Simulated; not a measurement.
**CdTe, response to strain**

Start from CdTe in the rock salt structure (space group Fm-3m, No. 225; relaxed with 0.1 eV smearing).

```
CELL_PARAMETERS angstrom
      0.00000     3.06337     3.06337
      3.06337     0.00000     3.06337
      3.06337     3.06337     0.00000
ATOMIC_POSITIONS crystal
  Cd 0.00000 0.00000 0.00000
  Te 0.50000 0.50000 0.50000
```

Cartesian axes are those of the cell as printed.

Strains are applied to the cell and any free atomic positions relax; under biaxial strain the out-of-plane vector relaxes too.

The values are results of PBE, no spin-orbit coupling, not measurements.

Notes on the quantities. pressure: mean of the normal stresses, compression positive; energy relative to the base: free energy F.

| case | pressure | energy relative to the base | space group | shortest interatomic distance |
|---|---|---|---|---|
| base | 0.0 GPa | 0 meV/atom | Fm-3m (No. 225) | 3.063 Å |
| biaxial strain −0.66 %, plane normal [001], relaxed out of plane | 0.4 GPa | +0.7 meV/atom | I4/mmm (No. 139) | 3.043 Å |
| biaxial strain −0.26 %, plane normal [001], relaxed out of plane | 0.2 GPa | +0.1 meV/atom | I4/mmm (No. 139) | 3.055 Å |
| biaxial strain −0.86 %, plane normal [111], relaxed out of plane | 0.4 GPa | +0.9 meV/atom | R-3m (No. 166) | 3.055 Å |
| biaxial strain +4.83 %, plane normal [111], relaxed out of plane | -1.9 GPa | +26 meV/atom | R-3m (No. 166) | 3.117 Å |
| isotropic strain −1.43 % | 2.2 GPa | +8.0 meV/atom | Fm-3m (No. 225) | 3.020 Å |
| isotropic strain −0.20 % | 0.3 GPa | +0.1 meV/atom | Fm-3m (No. 225) | 3.057 Å |
| uniaxial strain ε_zz = −4.66 % | 2.7 GPa | +20 meV/atom | I4/mmm (No. 139) | 2.921 Å |
| tensor shear ε_yz = −1.48 % | 0.0 GPa | +1.3 meV/atom | Immm (No. 71) | 3.063 Å |
| tensor shear ε_xy = −0.68 % | 0.0 GPa | +0.3 meV/atom | Immm (No. 71) | 3.063 Å |

Whether these cells are dynamically stable was not tested. The final runs are not spin-polarised. This is not the structure that CdTe has at room temperature and ambient pressure.
